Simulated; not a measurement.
## SiC, thickness series

Start from SiC in the zinc blende structure (space group F-43m, No. 216; a = 4.3798 Å). Axes: x, y, z lie along the cube axes.

Free-standing slabs (2 atom(s) a layer) normal to [110] with 15 Å of vacuum; in-plane cell held at bulk.

Computed with PBE (PAW, without spin-orbit coupling).

**Question.** Only one of these keeps a band gap. Which?
A) 7 layers
B) 3 layers
C) 2 layers
D) 1 layer

**Answer.** C, 2 layers. Computed: 2 layers: 2.24 eV; 7 layers: zero; 1 layer: zero; 3 layers: zero

Whether these cells are dynamically stable was not tested. All final runs are without spin polarisation. The zero or small gap of SiC can change with the level of theory.
